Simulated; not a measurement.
Worked example: self-consistent single point of CuZn (Pm-3m, 2 atoms in the cell) in the unnamed code.

Method of the run: RPBE, PAW files made with PBE (plane waves; the unnamed code).

```xyz
2
Lattice="2.9314 0.0000 0.0000 0.0000 2.9314 0.0000 0.0000 0.0000 2.9314" Properties=species:S:1:pos:R:3 pbc="T T T"
Zn     1.4657     1.4657     1.4657
Cu     0.0000     0.0000     0.0000
```

Reference input (self-consistent single point, DFT, PBE, plane waves, PAW files): kpoints.mp_grid.grid = 9 9 9; hamiltonian.xc = pbe; hamiltonian.pseudopotentials = {kind: paw} (the program's default PAW files); scf.occupations.method = methfessel_paxton; scf.occupations.width = 0.01 Ry. This run's input differs from it in these lines:

Unnamed-code input:
```diff
@@ -12,3 +12,3 @@
 hamiltonian:
-  xc: pbe
+  xc: rpbe
   pseudopotentials: { paw: { folder: ./paw }, kind: paw }
```

Log, with long lists cut:

```
SCF iter   1: F=—  HF=-9956.676268 eV  |F-HF|=—  |Δ(HF+E_count)|=         —  Δρ=2.77e-1  dr2=1.30e1  ethr=3.10e-3  ⟨swp⟩=5.0  Hψ=3345  notcnv=0
all-band conjugate gradients solve this SCF's bands
preconditioner: auto → none
SCF iter   2: F=—  HF=-9955.525086 eV  |F-HF|=—  |Δ(HF+E_count)|=    1.15e0  S|Δr|=    0.00e0  Δρ=1.50e-1  dr2=4.18e0  ethr=3.10e-3  ⟨swp⟩=2.0  Hψ=1291  notcnv=0  defer=16
   [... lines left out ...]
SCF iter   8: F=—  HF=-9954.924747 eV  |F-HF|=—  |Δ(HF+E_count)|=   3.79e-6  S|Δr|=    0.00e0  Δρ=7.70e-5  dr2=1.04e-6  ethr=1.34e-7  ⟨swp⟩=2.0  Hψ=873  notcnv=0  defer=16
SCF iter   9: F=-9954.924747 eV  HF=-9954.924747 eV  |F-HF|=2.78e-8  |Δ(HF+E_count)|=   1.50e-7  S|Δr|=    0.00e0  Δρ=1.31e-5  dr2=3.09e-8  ethr=3.23e-10  ⟨swp⟩=5.6  Hψ=2952  notcnv=0
the last iteration of the SCF fills more bands at one k-point than at another …
SCF 1 converged in 9 iterations: F = -9954.924747 eV  dr2 = 3.09e-8
Stability not checked (fill_not_monotonic)
Free energy (F): -9954.924747 eV
Internal energy: -9954.926194 eV  (E = F + TS)
E sigma→0 (E₀):  -9954.925109 eV
Entropy (-TS):   0.001447 eV (0.723 meV/atom)
Fermi energy:    14.771579 eV
--- Forces (eV/Å), atoms counted from 1 ---
  atom   1  Zn     0.00000000     0.00000000     0.00000000
  atom   2  Cu    -0.00000000     0.00000000     0.00000000
--- Stress (GPa, compression-positive) ---
        8.608003       0.000000       0.000000
        0.000000       8.608003       0.000000
        0.000000       0.000000       8.608003
  P = ⅓ Tr σ = 8.6080 GPa (86.080 kbar)
  The stress holds the Pulay correction. Without it, at fixed plane waves, as pw.x and ABINIT print it: P = 8.4043 GPa
```

The run converged in 9 iterations. Against the reference run the pressure goes from 4.26 to 8.61 GPa.

The starting cell has typed, rounded lattice constants, without a prior relaxation at this level. Its lattice was rescaled by a random factor within 2.5 % of one. Spin polarisation is off. With a pressure of about 9 GPa the cell is away from its equilibrium volume at this level. The unnamed code's pressure includes its estimate of the finite-basis (Pulay) stress.
